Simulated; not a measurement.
Worked example: self-consistent single point of the (001) slab of InAgTe2 (cut from a parent of space group no. 122; 16 atoms in the cell).

Computed with PBE, PAW files (plane waves).

```yaml
crystal:
  lattice:
    - [6.57134, 0.00000, 0.00000]
    - [0.00000, 6.57134, 0.00000]
    - [0.00000, 0.00000, 21.25990]
  atoms:
    - { symbol: In, position: [0.50000, 0.50000, 0.76482] }
    - { symbol: In, position: [0.50000, 0.00000, 0.31085] }
    - { symbol: In, position: [0.00000, 0.00000, 0.46217] }
    - { symbol: In, position: [0.00000, 0.50000, 0.61349] }
    - { symbol: Ag, position: [0.00000, 0.00000, 0.76482] }
    - { symbol: Ag, position: [0.00000, 0.50000, 0.31085] }
    - { symbol: Ag, position: [0.50000, 0.50000, 0.46217] }
    - { symbol: Ag, position: [0.50000, 0.00000, 0.61349] }
    - { symbol: Te, position: [0.24635, 0.25000, 0.23519] }
    - { symbol: Te, position: [0.75000, 0.25365, 0.38651] }
    - { symbol: Te, position: [0.75365, 0.75000, 0.23519] }
    - { symbol: Te, position: [0.25000, 0.74635, 0.38651] }
    - { symbol: Te, position: [0.74635, 0.75000, 0.53783] }
    - { symbol: Te, position: [0.25000, 0.75365, 0.68916] }
    - { symbol: Te, position: [0.25365, 0.25000, 0.53783] }
    - { symbol: Te, position: [0.75000, 0.24635, 0.68916] }
```

Reference input (self-consistent single point, DFT, PBE, plane waves, PAW files): basis.ecutwfc = 420 eV; kpoints.mp_grid.grid = 3 3 1; hamiltonian.xc = pbe; hamiltonian.pseudopotentials = {kind: paw} (the program's default PAW files); scf.occupations.method = fermi_dirac; scf.occupations.width = 0.1 eV; efield.axis = 3; efield.dipole_correction = true. This run's input differs from it in these lines:

Input:
```diff
@@ -24,3 +24,3 @@
 basis:
-  ecutwfc: 420.0
+  ecutwfc: 630.0
 kpoints:
```

Output, abridged:

```
SCF iter   1: F=—  HF=-108597.338873 eV  |F-HF|=—  |Δ(HF+E_count)|=         —  Δρ=2.12e-2  dr2=2.31e1  ethr=3.10e-3  p=0.005 e·Å  D=9.02e-4 V/Å  ΔV_dip=-0.02 eV  dr2_dipole=2.46e1  V_vac-E_F(+/−)=5.35/5.38 eV  ⟨swp⟩=6.4  Hψ=3000  notcnv=0  defer=56
all-band conjugate gradients solve this SCF's bands
efield: sawtooth ramp at fractional position 0.9500 (placed from the atoms, in the widest stretch of the axis that holds none …
   [... lines left out ...]
WARN: efield: at this solve's end the planar-averaged density reaches 4.40e-4 e/Å³ inside the ramp window [0.9030, 0.0970] (bound 1e-5 e/Å³) …
SCF 1 converged in 13 iterations: F = -108595.233305 eV  dr2 = 4.19e-8
the last check of whether an eigenvalue changes by more than its tolerance under the output density was not made (no_room)
Free energy (F): -108595.233305 eV
Internal energy: -108594.953094 eV  (E = F + TS)
E sigma→0 (E₀):  -108595.093199 eV
Entropy (-TS):   -0.280211 eV (-17.513 meV/atom)
Fermi energy:    2.391865 eV
Dipole field:    D = 0.084299 V/Å  (p = 0.427690 e·Å, saw-weighted, corrected)
Work function:   Φ+ = withheld (plateau slope 3.9e-2 eV/Å)   Φ− = withheld (plateau slope 2.9e-2 eV/Å)
Levels:          The Fermi level and band energies are counted from a zero that moves with the ramp; work functions are not
Vacuum region:   at the solve's end the planar-averaged density reaches 4.40e-4 e/Å³ inside the ramp window [0.9030, 0.0970] (bound 1e-5 e/Å³)
   [... lines left out ...]
  atom  10  Te     0.05880580     0.22869197     0.22178910
  atom  11  Te    -0.04781803     0.00023378     0.26241836
  atom  12  Te    -0.05880580    -0.22869197     0.22178910
  atom  13  Te    -0.21562875    -0.09434983     0.09015865
  atom  14  Te    -0.40518187     0.47705907    -0.02092885
  atom  15  Te     0.21562875     0.09434983     0.09015865
  atom  16  Te     0.40518187    -0.47705907    -0.02092885
```

The run converged in 13 iterations. Against the reference run the free energy goes down by 1.4 meV/atom and the largest force stays at 1.232 eV/Å.

The starting cell comes from a database of computed structures (which also holds hypothetical and non-ambient phases and stackings), without a prior relaxation at this level. The slab is cut from that crystal, and its faces are unrelaxed. Its lattice was rescaled in the plane by a random factor within 2.5 % of one. Spin polarisation is off, though cut faces can carry moments; the slab shows no gap. Forces in this geometry exceed 1 eV/Å.

Cost on one core of a shared machine: roughly 2 min.
